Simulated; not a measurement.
Mg(Al,Ga)2O4: Al3GaMg2O8

A 28-atom cell of Mg(Al,Ga)2O4 started in the spinel structure, site fractions Al 0.750, Ga 0.250, short-range order -0.11 in the first shell of the mixed sites (0 is random, a negative value favours unlike neighbours), space group C2 at the end.

Values marked by level come from PBE (plane waves to 420 eV, PAW); HSE06 (plane waves to 420 eV, PAW). Geometries and values that name no level are of the first. No spin–orbit coupling; PBE gaps are too small against experiment. Its k-point mesh 4×4×3, Fermi–Dirac width 0.01 eV. HSE06 ran on meshes of its own (3×3×2); its edges and gaps are taken over the mesh and over extra points off it, mostly where PBE has its edges.

| Item | Result |
|---|---|
| volume per atom | 9.99 Å³ |
| Al–O bonds | 1.942 Å on average, from 1.926 to 1.955 (36) |
| Mg–O bonds | 1.970 Å on average, from 1.963 to 1.979 (16) |
| Ga–O bonds | 2.011 Å on average, from 2.001 to 2.019 (12) |
| PBE gap over the mesh and listed points off it | 4.32 eV |
| HSE06 gap (3×3×2 mesh) | 6.03 eV |

```yaml
crystal:
  lattice:
    - [0.01473, -4.11927, -4.12218]
    - [0.01473, -4.11927, 4.12218]
    - [-8.23795, 0.02947, 0.00000]
  atoms:
    - { symbol: Mg, position: [0.00018, 0.49982, 0.75000] }
    - { symbol: Mg, position: [0.49992, 0.00008, 0.25000] }
    - { symbol: Mg, position: [0.49955, 0.50033, 0.00362] }
    - { symbol: Mg, position: [0.99967, 0.00045, 0.49638] }
    - { symbol: Al, position: [0.75054, 0.50309, 0.37304] }
    - { symbol: Ga, position: [0.24964, 0.99686, 0.87678] }
    - { symbol: Al, position: [0.99682, 0.25067, 0.12686] }
    - { symbol: Al, position: [0.50335, 0.74922, 0.62305] }
    - { symbol: Al, position: [0.99691, 0.74946, 0.12696] }
    - { symbol: Ga, position: [0.50314, 0.25036, 0.62322] }
    - { symbol: Al, position: [0.24933, 0.50318, 0.37314] }
    - { symbol: Al, position: [0.75078, 0.99665, 0.87695] }
    - { symbol: O, position: [0.77674, 0.50056, 0.14001] }
    - { symbol: O, position: [0.27762, 0.99169, 0.63260] }
    - { symbol: O, position: [0.27383, 0.50810, 0.60883] }
    - { symbol: O, position: [0.77552, 0.99921, 0.11258] }
    - { symbol: O, position: [0.50831, 0.22238, 0.86740] }
    - { symbol: O, position: [0.99944, 0.72326, 0.35999] }
    - { symbol: O, position: [0.99190, 0.22617, 0.89117] }
    - { symbol: O, position: [0.50079, 0.72448, 0.38742] }
    - { symbol: O, position: [0.22006, 0.50079, 0.13836] }
    - { symbol: O, position: [0.73064, 0.99181, 0.64055] }
    - { symbol: O, position: [0.72942, 0.50809, 0.60693] }
    - { symbol: O, position: [0.21631, 0.99972, 0.12012] }
    - { symbol: O, position: [0.50819, 0.76936, 0.85945] }
    - { symbol: O, position: [0.99921, 0.27994, 0.36164] }
    - { symbol: O, position: [0.99191, 0.77058, 0.89307] }
    - { symbol: O, position: [0.50028, 0.28369, 0.37988] }
```
